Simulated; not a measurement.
Start from Ti in the hcp (Mg type) structure (space group P6_3/mmc, No. 194; a = 2.940 Å, c = 4.654 Å; relaxed with 0.1 eV smearing). Axes: x lies along a and z along c of the hexagonal cell.

Level of theory: PBE, PAW, cutoff 420 eV, no spin-orbit coupling.

Before the change:

The shortest interatomic distance comes out as 2.880 Å.

The change: the cell is stretched by 2.50 % along x with no lateral relaxation, atoms relaxed at fixed cell.

Task: Predict the new energy relative to the base, stress and shortest interatomic distance.

Result: The energy grows by 5.2 meV/atom; the stress (xx, yy, zz, yz, xz, xy; compression positive) comes out as (-3.7, -2.3, -1.9, 0.0, 0.0, 0.0) GPa; the shortest interatomic distance goes up by 0.005 Å (2.880 Å → 2.885 Å).

The cells carry an imposed strain or load. Whether these cells are dynamically stable was not tested. All final runs are without spin polarisation.
